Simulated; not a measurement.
## Response to strain in Pt

The reference is Pt in the fcc (Cu type) structure (space group Fm-3m, No. 225; relaxed with 0.1 eV smearing).

```
Pt
1.0
    0.00000     1.98594     1.98594
    1.98594     0.00000     1.98594
    1.98594     1.98594     0.00000
Pt
1
Direct
  0.00000   0.00000   0.00000
```

Cartesian axes are those of the cell as printed.

Strains are applied to the cell and any free atomic positions relax; under biaxial strain the out-of-plane vector relaxes too; under stress the whole cell relaxes.

Levels (PAW, earlier PAW set): PBE (420 eV, without spin-orbit coupling); r2SCAN (500 eV, scalar-relativistic without spin-orbit coupling).

The base cell above is that of PBE; each level relaxes its own structures.

Notes on the quantities. energy relative to the base: free energy F.

```csv
case,"energy relative to the base, PBE","energy relative to the base, r2SCAN"
"biaxial strain −2.51 %, plane normal [001], relaxed out of plane",+16 meV/atom,[?]
"biaxial strain −2.05 %, plane normal [001], relaxed out of plane",+10 meV/atom,[?]
"biaxial strain −1.74 %, plane normal [001], relaxed out of plane",+7.3 meV/atom,+7.5 meV/atom
"biaxial strain −1.46 %, plane normal [001], relaxed out of plane",+5.0 meV/atom,+5.2 meV/atom
"biaxial strain −2.26 %, plane normal [110], relaxed out of plane",+12 meV/atom,[?]
isotropic strain −2.08 %,+52 meV/atom,[?]
isotropic strain +1.49 %,+23 meV/atom,+24 meV/atom
"uniaxial stress, 1 GPa tension along x",+0.4 meV/atom,+0.3 meV/atom
tensor shear ε_xy = −3.18 %,+15 meV/atom,[?]
tensor shear ε_xz = −1.91 %,+5.3 meV/atom,+5.1 meV/atom
tensor shear ε_xy = −2.29 %,+7.6 meV/atom,[?]
"uniaxial stress, 0.5 GPa tension along x",+0.1 meV/atom,+0.1 meV/atom
```

What belongs in the blanks?


- biaxial strain −2.51 %, plane normal [001], relaxed out of plane, energy relative to the base, r2SCAN: +16 meV/atom
- biaxial strain −2.05 %, plane normal [001], relaxed out of plane, energy relative to the base, r2SCAN: +11 meV/atom
- biaxial strain −2.26 %, plane normal [110], relaxed out of plane, energy relative to the base, r2SCAN: +11 meV/atom
- isotropic strain −2.08 %, energy relative to the base, r2SCAN: +55 meV/atom
- tensor shear ε_xy = −3.18 %, energy relative to the base, r2SCAN: +15 meV/atom
- tensor shear ε_xy = −2.29 %, energy relative to the base, r2SCAN: +7.4 meV/atom

The two levels differ by at most about 3.6 meV/atom. Near ties aside, they put the cases in the same order.

Stability under load was not tested beyond the relaxation. All final runs are without spin polarisation. Pt lies near a magnetic instability that expansion can trigger; it was not tested.
